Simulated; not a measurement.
## BaTiO3: response to strain

The reference is BaTiO$_{3}$ in the cubic perovskite structure (space group Pm-3m, No. 221).

```
BaTiO3
1.0
    4.01924     0.00000     0.00000
    0.00000     4.01924     0.00000
    0.00000     0.00000     4.01924
Ba Ti O
1 1 3
Direct
  0.00000   0.00000   0.00000
  0.50000   0.50000   0.50000
  0.50000   0.00000   0.50000
  0.00000   0.50000   0.50000
  0.50000   0.50000   0.00000
```

Cartesian axes are those of the cell as printed.

Strains are applied to the cell and any free atomic positions relax; under biaxial strain the out-of-plane vector relaxes too.

Method: PBE, spin-orbit coupling left out.

Notes on the quantities. energy relative to the base: free energy F.

```csv
"biaxial strain, plane normal [111], relaxed out of plane (%)",energy relative to the base (meV/atom)
0,0.0
0.5,0.7
1,?
1.5,6.4
2,11.2
2.5,17.4
```

**Question.** Fit ΔE = Aε² + Bε³ (ε in %) to the rows shown and predict the withheld row.

**Answer.** Least squares on the printed values gives A = 2.90 and B = -0.049 meV/atom (largest residual 0.0 meV/atom); this predicts 2.9 meV/atom, and the run gives 2.9 meV/atom, in agreement.

No phonon test of stability was made. The final runs are not spin-polarised. Many cubic perovskites are stable only at high temperature; tilts and polar distortions were not tested. This is not the structure that BaTiO3 has at room temperature and ambient pressure.
